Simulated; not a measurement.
Reference: PbS (Cmcm), PBEsol with spin-orbit coupling, rigid bands (plane waves, PAW); axes and stresses refer to this cell.

```yaml
crystal:
  lattice:
    - [2.04899, -5.79749, 0.00000]
    - [2.04899, 5.79749, 0.00000]
    - [0.00000, 0.00000, 4.23505]
  atoms:
    - { symbol: Pb, position: [0.87292, 0.12708, 0.75000] }
    - { symbol: Pb, position: [0.12708, 0.87292, 0.25000] }
    - { symbol: S, position: [0.64100, 0.35900, 0.75000] }
    - { symbol: S, position: [0.35900, 0.64100, 0.25000] }
```

The electron mass along z is 0.130 mₑ and the band gap comes out as 0.60 eV. The Seebeck coefficient, n-type 1e19 cm⁻³ is -227 μV/K.

**Question.** Change: hydrostatic pressure 2 GPa. What happens to electron mass along z, band gap, Seebeck coefficient, n-type 1e19 cm⁻³?

**Answer.** electron mass along z falls to 0.116 mₑ; band gap decreases to 0.53 eV; Seebeck coefficient, n-type 1e19 cm⁻³ rises in size to -263 μV/K.

**Question.** Change: hydrostatic pressure 5 GPa. What happens to electron mass along z, band gap, Seebeck coefficient, n-type 1e19 cm⁻³?

**Answer.** electron mass along z decreases to 0.096 mₑ; band gap decreases to 0.38 eV; Seebeck coefficient, n-type 1e19 cm⁻³ grows in size to -242 μV/K.

Masses are for dilute carriers at 300 K, harmonic means over directions unless an axis is named. Seebeck coefficients are for the stated density at 300 K, with one relaxation time for all states and whether or not that doping can be reached. Stresses and pressures are the targets of the relaxation.  The structure type is held under load, also where the real crystal would transform.

PbS (Cmcm) is not the form stable at room temperature and pressure; it is a metastable, high-pressure, high- or low-temperature or hypothetical form.
